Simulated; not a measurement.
Start from Sr in the fcc (Cu type) structure (space group Fm-3m, No. 225; a = 5.923 Å).

The other end (x = 1) is Ca in the fcc (Cu type) structure (space group Fm-3m, No. 225): 40.58 Å³/atom, gap zero.

Computed with PBEsol, PAW, 420 eV (spin-orbit coupling left out).

For the base:

| Quantity | Result |
|---|---|
| Shortest interatomic distance | 4.188 Å |
| Band gap | zero |

It is then changed as follows: Ca replaces 25.0 % of the Sr, ordered in a cell of 4 atoms (starting symmetry R-3m) and fully relaxed.

Tabulated Pauling electronegativity and covalent radius: Sr 0.95, 1.95 Å; Ca 1.00, 1.76 Å.

Starting cell:

```
Sr3Ca
1.0
   -2.90632     0.00000    -2.90632
   -2.90632     2.90632     0.00000
    5.81263     8.71895    -8.71895
Ca Sr
1 3
Direct
  0.00000   0.00000   0.00000
  0.25000   0.25000   0.25000
  0.50000   0.50000   0.50000
  0.75000   0.75000   0.75000
```

Task: How does this affect the mixing energy?

Result: The mixing energy is +0.02 eV/atom (to 0.01 eV only: unlike meshes or grids).

Task: How does this affect the shortest interatomic distance?

Result: The shortest interatomic distance shrinks by 0.172 Å to 4.016 Å.

Task: Predict the new band gap.

Result: The band gap remains zero.

Each cell is one ordered arrangement of few atoms, which overstates ordering effects compared with a random alloy. No phonon test of stability was made.
